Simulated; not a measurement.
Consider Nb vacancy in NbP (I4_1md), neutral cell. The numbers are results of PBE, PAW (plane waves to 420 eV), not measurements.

48-site cell at the relaxed PBE lattice, a 2×2×2 k-point mesh shifted by half a step, smearing 0.10 eV, spin-restricted, no finite-size correction. Energies are static. Forms of the defect that were not tried may lie lower. The start lies 0.070 eV above the lowest site run (PBE).

Barriers: single points on a 3×4×3 k-point mesh shifted by half a step at the bands' geometries (they differ from the bands' own by up to 0.10 eV, and are uncertain by about as much).

Relaxed starting cell (atoms counted from 1):

```
CELL_PARAMETERS angstrom
     10.04012     0.00000     0.00000
      0.00000     6.69341     0.00000
      0.00000     0.00000    11.43294
ATOMIC_POSITIONS crystal
  Nb 0.16632 0.74973 0.00239
  Nb 0.50186 0.24971 0.00256
  Nb 0.49906 0.74972 0.00231
  Nb 0.83083 0.24975 0.00255
  Nb 0.83364 0.74973 0.00230
  Nb 0.16633 0.99310 0.24862
  Nb 0.16633 0.50635 0.24862
  Nb 0.49887 0.00011 0.25163
  Nb 0.49887 0.49933 0.25163
  Nb 0.83377 0.00011 0.25164
  Nb 0.83379 0.49935 0.25163
  P  0.99846 0.00318 0.08205
  P  0.99845 0.49638 0.08206
  P  0.33423 0.00307 0.08205
  P  0.33421 0.49628 0.08204
  P  0.66636 0.99769 0.08592
  P  0.66634 0.50176 0.08593
  P  0.16631 0.99861 0.84040
  P  0.16632 0.50084 0.84040
  P  0.49824 0.00196 0.83318
  P  0.49824 0.49747 0.83319
  P  0.83445 0.00195 0.83317
  P  0.83443 0.49752 0.83317
  Nb 0.99975 0.00035 0.50014
  Nb 0.99974 0.49912 0.50014
  Nb 0.33291 0.00037 0.50015
  Nb 0.33291 0.49909 0.50014
  Nb 0.66633 0.99916 0.50092
  Nb 0.66633 0.50029 0.50091
  Nb 0.00180 0.24975 0.75027
  Nb 0.00267 0.74972 0.75056
  Nb 0.33086 0.24972 0.75028
  Nb 0.33000 0.74972 0.75059
  Nb 0.66634 0.24972 0.75038
  Nb 0.66631 0.74974 0.75177
  P  0.16633 0.24974 0.58280
  P  0.16635 0.74973 0.58239
  P  0.49918 0.24973 0.58337
  P  0.49931 0.74972 0.58464
  P  0.83348 0.24973 0.58335
  P  0.83333 0.74974 0.58464
  P  0.00269 0.24972 0.33250
  P  0.99904 0.74975 0.33431
  P  0.32996 0.24973 0.33250
  P  0.33363 0.74971 0.33430
  P  0.66633 0.24973 0.33430
  P  0.66631 0.74972 0.33374
```

End state 1 differs by these moves (Å; atoms that move under 0.08 Å are left out):

| atom | element | Δx | Δy | Δz |
|---|---|---|---|---|
| 7 | Nb | 0.00 | -1.70 | -2.86 |
| 18 | P | 0.00 | 0.01 | -0.09 |
| 19 | P | 0.00 | -0.01 | -0.09 |

Question: Predict the forward and backward barriers to end state 1 from PBE, PAW.

Answer: forward 3.05 eV, backward 3.12 eV; at the saddle point atom 7 has neighbours Nb at 2.72; P at 2.36, P at 2.40, P at 2.61, P at 2.67, P at 2.82, P at 2.91 Å. The saddle point's order was not checked.
